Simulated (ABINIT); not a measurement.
**Worked example: self-consistent single point of PbO₂ (P4_2/mnm, 6 atoms in the cell) in ABINIT**

Method of the run: PBE, norm-conserving pseudopotentials (PseudoDojo nc-sr-05 PBE standard) (plane waves; ABINIT 10.0.3).

The input file:

```
# PbO2, PseudoDojo nc-sr-05 PBE standard
pp_dirpath "./"
pseudos "Pb.upf, O.upf"
acell 3*1.0
rprim
         9.3730415781    0.0000000000    0.0000000000
         0.0000000000    9.3730415781    0.0000000000
         0.0000000000    0.0000000000    6.4061715625
natom 6
ntypat 2
znucl 82 8
typat 1 1 2 2 2 2
xcart
         0.0000000000    0.0000000000    0.0000000000
         4.6865207891    4.6865207891    3.2030857812
         2.8775237645    2.8775237645    0.0000000000
         7.5640445536    1.8089970246    3.2030857812
         1.8089970246    7.5640445536    3.2030857812
         6.4955178137    6.4955178137    0.0000000000
ecut 42
ixc 11
occopt 7
tsmear 0.1 eV
nband 34
kptopt 1
ngkpt 5 5 7
nshiftk 1
shiftk 0 0 0
nstep 60
toldfe 1.0e-09
prtwf 0
prtden 0
```

Output, abridged:

```
 Symmetries : space group P4_2/m n m (#136); Bravais tP (primitive tetrag.)

 -outvars: echo values of preprocessed input variables --------
            acell      1.0000000000E+00  1.0000000000E+00  1.0000000000E+00 Bohr
             ecut      4.20000000E+01 Hartree
              ixc          11
         kptrlatt        5    0    0      0    5    0      0    0    7
          kptrlen      4.48432009E+01
            natom           6
            nband          34
            ngfft          60      60      40
             nkpt          24
            nstep          60
             nsym          16
           ntypat           2
           occopt           7
            rprim      9.3730415781E+00  0.0000000000E+00  0.0000000000E+00
                       0.0000000000E+00  9.3730415781E+00  0.0000000000E+00
                       0.0000000000E+00  0.0000000000E+00  6.4061715625E+00
          spgroup         136
           toldfe      1.00000000E-09 Hartree
           tsmear      3.67493254E-03 Hartree
            typat      1  1  2  2  2  2
             xred      2.6671997944E-12  2.6671997944E-12 -3.9024894427E-12
                       5.0000000000E-01  5.0000000000E-01  5.0000000000E-01
                       3.0700000000E-01  3.0700000000E-01 -3.9024894427E-12
                       8.0700000000E-01  1.9300000000E-01  5.0000000000E-01
                       1.9300000000E-01  8.0700000000E-01  5.0000000000E-01
                       6.9300000000E-01  6.9300000000E-01 -3.9024894427E-12
            znucl       82.00000    8.00000

== DATASET  1 ==================================================================

 Exchange-correlation functional for the present dataset will be:
  GGA: Perdew-Burke-Ernzerhof functional - ixc=11
 Citation for XC functional:
  J.P.Perdew, K.Burke, M.Ernzerhof, PRL 77, 3865 (1996)

 Real(R)+Recip(G) space primitive vectors, cartesian coordinates (Bohr,Bohr^-1):
 R(1)=  9.3730416  0.0000000  0.0000000  G(1)=  0.1066890  0.0000000  0.0000000
 R(2)=  0.0000000  9.3730416  0.0000000  G(2)=  0.0000000  0.1066890  0.0000000
 R(3)=  0.0000000  0.0000000  6.4061716  G(3)=  0.0000000  0.0000000  0.1560995
 Unit cell volume ucvol=  5.6280721E+02 bohr^3
 Angles (23,13,12)=  9.00000000E+01  9.00000000E+01  9.00000000E+01 degrees

 getcut: wavevector=  0.0000  0.0000  0.0000  ngfft=  60  60  40
         ecut(hartree)=     42.000   => boxcut(ratio)=   2.14029

12 -101130 3 -1 1692                          pspcod,pspxc,lmax,lloc,mmax
     nproj     3     2     2     1

12 -101130 2 -1 936                           pspcod,pspxc,lmax,lloc,mmax
     nproj     2     2     1     0

   5.10140303E+03                                ecore*ucvol(ha*bohr**3)

_setup2: Arith. and geom. avg. npw (full set) are    7317.183    7317.172

--- !BeginCycle
solver: {iscf: 7, nstep: 60, nline: 4, wfoptalg: 0, }
tolerances: {toldfe: 1.00E-09, }
...

     iter   Etot(hartree)      deltaE(h)  residm     vres2
 ETOT  1  -204.89456514642    -2.049E+02 3.332E-01 1.005E+03
 ETOT  2  -205.62147155003    -7.269E-01 1.639E-02 5.226E+02
 ETOT  3  -205.75890385294    -1.374E-01 1.084E-02 4.856E+01
 ETOT  4  -205.77082844652    -1.192E-02 6.402E-03 7.698E-01
 ETOT  5  -205.77094578698    -1.173E-04 4.795E-03 7.570E-02
 ETOT  6  -205.77095932333    -1.354E-05 3.525E-03 1.870E-03
 ETOT  7  -205.77095951708    -1.938E-07 3.199E-03 1.832E-04
 ETOT  8  -205.77095955126    -3.419E-08 2.080E-03 8.875E-06
 ETOT  9  -205.77095955294    -1.676E-09 2.769E-03 6.073E-08
 ETOT 10  -205.77095955295    -1.211E-11 2.362E-03 2.655E-09
 ETOT 11  -205.77095955295     3.411E-12 1.495E-03 1.089E-10

 At SCF step   11, etot is converged :
  for the second time, diff in etot=  3.411E-12 < toldfe=  1.000E-09

 Cartesian components of stress tensor (hartree/bohr^3)
  sigma(1 1)= -2.57789472E-04  sigma(3 2)=  0.00000000E+00
  sigma(2 2)= -2.57789472E-04  sigma(3 1)=  0.00000000E+00
  sigma(3 3)= -3.17715099E-04  sigma(2 1)=  0.00000000E+00

 ----iterations are completed or convergence reached----

 reduced coordinates (array xred) for    6 atoms
       0.000000000003      0.000000000003     -0.000000000004
       0.500000000003      0.500000000003      0.499999999996
       0.307000000002      0.307000000002     -0.000000000004
       0.807000000002      0.193000000003      0.499999999996
       0.193000000003      0.807000000002      0.499999999996
       0.693000000003      0.693000000003     -0.000000000004
 cartesian forces (eV/Angstrom) at end:
    1     -0.00000000000000    -0.00000000000000     0.00000000000000
    2     -0.00000000000000    -0.00000000000000     0.00000000000000
    3     -0.01718424847111    -0.01718424847111    -0.00000000000000
    4     -0.01718424847111     0.01718424847111     0.00000000000000
    5      0.01718424847111    -0.01718424847111     0.00000000000000
    6      0.01718424847111     0.01718424847111     0.00000000000000
 frms,max,avg= 1.1456166E-02 1.7184248E-02   0.000E+00  0.000E+00  0.000E+00 e/A
 length scales=  1.000000000000  1.000000000000  1.000000000000 bohr
              =  0.529177208590  0.529177208590  0.529177208590 angstroms
 Fermi (or HOMO) energy (hartree) =   0.14146   Average Vxc (hartree)=  -0.40272
 Eigenvalues (hartree) for nkpt=  24  k points:
 kpt#   1, nband= 34, wtk=  0.00571, kpt=  0.0000  0.0000  0.0000 (reduced coord)
  -0.53388   -0.52975   -0.46740   -0.46740   -0.43270   -0.42423   -0.42281   -0.42281
  -0.41602   -0.41158   -0.41024   -0.41009   -0.41009   -0.33068   -0.15818    0.01484
   0.01673    0.01673    0.06288    0.07415    0.07417    0.11709    0.11709    0.11743
   0.11767    0.11767    0.14256    0.30115    0.35914    0.35914    0.49895    0.50797
   0.55173    0.57098
      occupation numbers for kpt#   1
   2.00000    2.00000    2.00000    2.00000    2.00000    2.00000    2.00000    2.00000
   2.00000    2.00000    2.00000    2.00000    2.00000    2.00000    2.00000    2.00000
   2.00000    2.00000    2.00000    2.00000    2.00000    2.00000    2.00000    2.00000
   2.00000    2.00000    0.67340    0.00000    0.00000    0.00000    0.00000    0.00000
   0.00000    0.00000
 prteigrs : prtvol=0 or 1, do not print more k-points.

--- !EnergyTerms
comment             : Components of total free energy in Hartree
kinetic             :  1.14603365537534E+02
hartree             :  4.30905390948600E+01
xc                  : -5.58868907383620E+01
Ewald energy        : -1.46299939463524E+02
psp_core            :  9.06421050790023E+00
local_psp           : -1.38872656060286E+02
non_local_psp       : -3.14695554227337E+01
internal            : -2.05770926544611E+02
'-kT*entropy'       : -3.30083375899525E-05
total_energy        : -2.05770959552949E+02
total_energy_eV     : -5.59931256763582E+03
band_energy         : -1.10556927145717E+01
...

-Cartesian components of stress tensor (GPa)         [Pressure=  8.1721E+00 GPa]
- sigma(1 1)= -7.58442683E+00  sigma(3 2)=  0.00000000E+00
- sigma(2 2)= -7.58442683E+00  sigma(3 1)=  0.00000000E+00
- sigma(3 3)= -9.34749935E+00  sigma(2 1)=  0.00000000E+00

 Calculation completed.
```

The run converged in 11 iterations.

The starting cell has typed, rounded lattice constants, without a prior relaxation at this level. With a pressure of about 8 GPa the cell is away from its equilibrium volume at this level. The run gives no clean gap (levels at the Fermi energy touch, overlap or are partly filled at this smearing), which alone does not show that the compound is a metal.

Cost on one core of a shared machine: roughly 5 min.
